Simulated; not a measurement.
The parent structure is TlBr in the CsCl type structure (space group Pm-3m, No. 221; a = 3.9145 Å). Axes: x, y, z lie along the cube axes.

Computed with PBEsol (PAW; 420 eV plane waves; without spin-orbit coupling).

Now apply this change: compressive biaxial strain of 2.08 % in the plane normal to [111], as in epitaxy on a mismatched substrate; the out-of-plane cell vector and the atoms relax.

### Question
Estimate the effect on the out-of-plane strain.

### Answer
The out-of-plane strain is +2.55 %.

No phonon test of stability was made.
